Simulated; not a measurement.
The reference is LiOsO3 (space group R3c, No. 161; a cell from a computed database, its experimental status unchecked).

```
CELL_PARAMETERS angstrom
      2.51482     1.45193     4.40634
     -2.51482     1.45193     4.40634
      0.00000    -2.90386     4.40634
ATOMIC_POSITIONS crystal
  Li 0.71501 0.71501 0.71501
  Li 0.21501 0.21501 0.21501
  Os 0.50002 0.50002 0.50002
  Os 0.00002 0.00002 0.00002
  O  0.38073 0.12075 0.75566
  O  0.75566 0.38073 0.12075
  O  0.12075 0.75566 0.38073
  O  0.25566 0.62075 0.88073
  O  0.88073 0.25566 0.62075
  O  0.62075 0.88073 0.25566
```

Cartesian axes are those of the cell as printed.

Level of theory: PBEsol, without spin-orbit coupling.

Modification: the cell is scaled by 0.9859 in all directions, atoms relaxed at fixed cell.

**Question.** Predict the stress tensor and what it implies for the stiffness.

**Answer.** Stress of the strained cell less that of the base (GPa, compression positive):
```
    7.7     0.0     0.0
    0.0     7.7     0.0
    0.0     0.0     8.3
```

Then B = −ΔP/(ΔV/V₀) with ΔV/V₀ = -0.0417 gives secant stiffness values (nonlinear terms included at this strain): B (at held cell shape, above the free-shape value) ≈ 189 GPa.

As a check, the harmonic strain energy −½ V₀ Δσ:ε is 10 meV/atom; the computed energy rise is 9.6 meV/atom.

No phonon test of stability was made. Seeded moments were not kept for the base. No Hubbard U is applied, and correlation can decide whether such a compound is a metal. The final runs are not spin-polarised.
